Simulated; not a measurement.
Band offset of GaAs/AlAs (0001) on GaAs by the potential line-up, from a (0001) superlattice of 6 layers of GaAs and 6 of AlAs (both in the wurtzite type), in-plane lattice that of GaAs; the cell holds Ga6As12Al6 (GaAs and AlAs held in this type, which need not be the stable form). Offsets are the edge of AlAs less that of GaAs.

Values marked by level come from PBE (plane waves to 420 eV, PAW); HSE06 (plane waves to 420 eV, PAW); HSE06 with spin-orbit coupling (plane waves to 420 eV, PAW). Geometries and values that name no level are of the first. Values not marked SOC have no spin–orbit coupling; PBE gaps are too small against experiment. Its k-point mesh 9×9×1, Fermi–Dirac width 0.01 eV. HSE06 ran on meshes of its own (6×6×1, 6×6×3); its edges and gaps are taken over the mesh and over extra points off it, mostly where PBE has its edges.

```json
[
 {"quantity (eV)": "valence edge over the bulk's mean potential (HSE06)", "GaAs": "1.294", "AlAs": "0.696"},
 {"quantity (eV)": "conduction edge over the same (HSE06)", "GaAs": "2.304", "AlAs": "3.088"}
]
```

In the superlattice the mean electrostatic potential energy in AlAs lies +0.123 eV against that in GaAs (PBE).

Q: Work out the offsets and the type of alignment.

A: Valence: 0.696 − (1.294) + (+0.123) = -0.47 eV. Conduction: 3.088 − (2.304) + (+0.123) = +0.91 eV. The junction is type I (straddling).
